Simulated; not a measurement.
**(MgTe)4/(CdSe)10 zinc blende (110) superlattice on GaSb (MgTe and CdSe held in this type, which need not be the stable form) (the substrate's cell is 0.3 % off cubic on its mesh, so the two in-plane strains differ)**

A (110) superlattice of 4 layers of MgTe and 10 of CdSe (both in the zinc blende type), in-plane lattice that of GaSb; the cell holds Mg4Te4Cd10Se10 (MgTe and CdSe held in this type, which need not be the stable form); the substrate's cell, relaxed on its own mesh, departs from cubic by 0.3 %.

All values below come from PBE (plane waves to 420 eV, PAW). Scalar-relativistic, without spin–orbit coupling; with elements this heavy it can move edges by tenths of an eV. Its k-point mesh 6×4×1, Fermi–Dirac width 0.01 eV.

```
Item                                                                                                                                                                                   Value
-----------------------------------------------------------------------  -------------------------------------------------------------------------------------------------------------------
period                                                                                                                                                                               31.44 Å
in-plane lattice vector                                                                                                                                                              4.400 Å
strain of bulk MgTe held on this lattice, in plane and along the normal                                                                                      -4.42 and -4.75 %, then +4.63 %
strain of bulk CdSe held on this lattice, in plane and along the normal                                                                                      +0.42 and +0.08 %, then -0.24 %
PBE gap of the superlattice over the mesh and listed points off it                                                                                                                   0.61 eV
band offsets                                                             not given, since the middle of a layer isn't like its bulk (the averaged potential bends, or planes rumple or pair)
```

```
CELL_PARAMETERS angstrom
      4.39963     0.00000     0.00000
      0.00000     6.20110     0.00000
      0.00000     0.00000    31.43523
ATOMIC_POSITIONS crystal
  Mg 0.00000 0.97210 0.99628
  Te 0.50000 0.24275 0.99977
  Mg 0.50000 0.47696 0.07607
  Te 0.00000 0.74708 0.07398
  Mg 0.00000 0.97696 0.15051
  Te 0.50000 0.24708 0.15260
  Mg 0.50000 0.47210 0.23030
  Te 0.00000 0.74275 0.22681
  Cd 0.00000 0.00488 0.30072
  Se 0.50000 0.25367 0.30030
  Cd 0.50000 0.50773 0.36956
  Se 0.00000 0.75548 0.37031
  Cd 0.00000 0.00767 0.43973
  Se 0.50000 0.25634 0.43920
  Cd 0.50000 0.50690 0.50883
  Se 0.00000 0.75576 0.50910
  Cd 0.00000 0.00691 0.57865
  Se 0.50000 0.25577 0.57841
  Cd 0.50000 0.50691 0.64794
  Se 0.00000 0.75577 0.64817
  Cd 0.00000 0.00690 0.71775
  Se 0.50000 0.25576 0.71748
  Cd 0.50000 0.50767 0.78685
  Se 0.00000 0.75634 0.78738
  Cd 0.00000 0.00773 0.85703
  Se 0.50000 0.25548 0.85627
  Cd 0.50000 0.50488 0.92586
  Se 0.00000 0.75367 0.92628
```
